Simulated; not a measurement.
# Ti, response to strain

Consider Ti in the hcp (Mg type) structure (space group P6_3/mmc, No. 194; relaxed with 0.1 eV smearing).

```
Ti
1.0
    2.93978     0.00000     0.00000
   -1.46989     2.54593     0.00000
    0.00000     0.00000     4.65400
Ti
2
Direct
  0.33333   0.66667   0.75000
  0.66667   0.33333   0.25000
```

Cartesian axes are those of the cell as printed.

Strains are applied to the cell and any free atomic positions relax; under biaxial strain the out-of-plane vector relaxes too.

Levels (PAW): PBE (420 eV, no spin-orbit coupling); PBEsol (420 eV, no spin-orbit coupling).

The base cell above is that of PBE; each level relaxes its own structures.

Notes on the quantities. pressure: mean of the normal stresses, compression positive.

| case | pressure, PBE | pressure, PBEsol |
|---|---|---|
| biaxial strain −2.20 %, plane normal [001], relaxed out of plane | 3.0 GPa | 3.1 GPa |
| biaxial strain −0.32 %, plane normal [001], relaxed out of plane | 0.4 GPa | 0.4 GPa |
| biaxial strain +4.06 %, plane normal [001], relaxed out of plane | -4.5 GPa | -4.7 GPa |
| isotropic strain +0.13 % | -0.4 GPa | [?] |
| strain tensor (xx, yy, zz, yz, xz, xy) = (−1.22, +1.06, +0.07, +0.46, +2.39, +0.45) % | 0.2 GPa | [?] |

Question: Complete the table.

Answer: 
- isotropic strain +0.13 %, pressure, PBEsol: -0.5 GPa
- strain tensor (xx, yy, zz, yz, xz, xy) = (−1.22, +1.06, +0.07, +0.46, +2.39, +0.45) %, pressure, PBEsol: 0.1 GPa

The two levels differ by at most about 0.2 GPa. They put the cases in the same order.

Stability against distortions was not tested. The final runs are not spin-polarised.
